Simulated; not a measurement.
Consider ZrO$_{2}$ in the fluorite structure (space group Fm-3m, No. 225; a = 5.116 Å). Axes: x, y, z lie along the cube axes.

Structures relaxed with PBE (PAW, without spin-orbit coupling).

Base:

Simulated powder pattern, Co Kα, λ = 1.79026 Å (kinematic, ideal powder, no thermal factors, no anomalous dispersion; the 10 strongest lines at most, above 2 %, up to 2θ = 90°):

```json
[
 {"2θ (°)": "35.28", "I/Imax (%)": "100", "hkl": "(111)"},
 {"2θ (°)": "40.97", "I/Imax (%)": "20", "hkl": "(200)"},
 {"2θ (°)": "59.33", "I/Imax (%)": "59", "hkl": "(220)"},
 {"2θ (°)": "70.95", "I/Imax (%)": "41", "hkl": "(311)"},
 {"2θ (°)": "74.62", "I/Imax (%)": "6.1", "hkl": "(222)"},
 {"2θ (°)": "88.84", "I/Imax (%)": "9.5", "hkl": "(400)"}
]
```

After one change:

Simulated powder pattern, Co Kα, λ = 1.79026 Å (kinematic, ideal powder, no thermal factors, no anomalous dispersion; the 10 strongest lines at most, above 2 %, up to 2θ = 90°):

```json
[
 {"2θ (°)": "34.77", "I/Imax (%)": "100"},
 {"2θ (°)": "35.82", "I/Imax (%)": "95"},
 {"2θ (°)": "40.97", "I/Imax (%)": "13"},
 {"2θ (°)": "41.00", "I/Imax (%)": "26"},
 {"2θ (°)": "57.95", "I/Imax (%)": "21"},
 {"2θ (°)": "59.35", "I/Imax (%)": "77"},
 {"2θ (°)": "60.77", "I/Imax (%)": "18"},
 {"2θ (°)": "70.03", "I/Imax (%)": "28"},
 {"2θ (°)": "70.63", "I/Imax (%)": "14"},
 {"2θ (°)": "71.96", "I/Imax (%)": "25"}
]
```

**Question.** Which of these changes matches the shifts?
A) tensor shear ε_yz = −2.16 %
B) isotropic strain +1.19 %
C) isotropic strain +5.38 %
D) biaxial strain +3.19 %, plane normal [111], relaxed out of plane

**Answer.** A, tensor shear ε_yz = −2.16 %. Its volume per atom is 11.15 Å³ against 11.16 Å³, and its space group is Immm (No. 71).

Whether these cells are dynamically stable was not tested. This is not the structure that ZrO2 has at room temperature and ambient pressure.
